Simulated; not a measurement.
A computed series for AgI: response to strain

Start from AgI in the rock salt structure (space group Fm-3m, No. 225; a = 6.031 Å; a model cell, its experimental status unchecked). Axes: x, y, z lie along the cube axes.

Strains are applied to the cell and any free atomic positions relax; under biaxial strain the out-of-plane vector relaxes too.

Calculations: PBE-D3(BJ)/PAW, no SOC.

Notes on the quantities. energy relative to the base: free energy F.

```tsv
case	energy relative to the base	electron mass	gap character	band gap	space group
base	0 meV/atom	0.44 mₑ along k, 0.22 mₑ across (at X)	indirect, L → X	0.55 eV	Fm-3m (No. 225)
biaxial strain +1.12 %, plane normal [001], relaxed out of plane	+1.5 meV/atom	0.42 mₑ along k, 0.23 mₑ across (at X)	indirect, N → M	0.49 eV	I4/mmm (No. 139)
isotropic strain −0.79 %	+2.2 meV/atom	0.45 mₑ along k, 0.22 mₑ across (at X)	indirect, L → X	0.49 eV	Fm-3m (No. 225)
isotropic strain +2.02 %	+12 meV/atom	0.43 mₑ along k, 0.23 mₑ across (off the special points)	indirect, L → X	0.72 eV	Fm-3m (No. 225)
tensor shear ε_yz = +0.30 %	0.0 meV/atom	0.44 mₑ along k, 0.22 mₑ across (at X)	indirect, R → X	0.55 eV	Immm (No. 71)
```

Spin-orbit coupling, missing from the scalar runs, can matter with I. Effective masses come from finite differences of ±0.01 Å⁻¹. Along k means along the line from Γ to the band edge. Stability against distortions was not tested. The base started in Pnma and relaxed to Fm-3m at this level. This is not the structure that AgI has at room temperature and ambient pressure. k-point labels follow each cell's own Brillouin zone.
